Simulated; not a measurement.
The parent structure is Ca in the fcc (Cu type) structure (space group Fm-3m, No. 225; a = 5.527 Å; relaxed with 0.1 eV smearing). Axes: x, y, z lie along the cube axes.

Level of theory: PBE, PAW, cutoff 420 eV, no spin-orbit coupling.

For the base:

| Property | Value |
|---|---|
| Pressure | 0.0 GPa |

The change: biaxial strain −0.83 %, plane normal [111], relaxed out of plane (Cartesian); in-plane vectors clamped, the third vector and the atoms free.

Problem. What does the calculation give for the out-of-plane strain and pressure after the change?

Solution. The out-of-plane strain comes out as +0.31 %; the pressure (mean of the normal stresses, compression positive) goes from zero to 0.3 GPa.

No phonon test of stability was made.
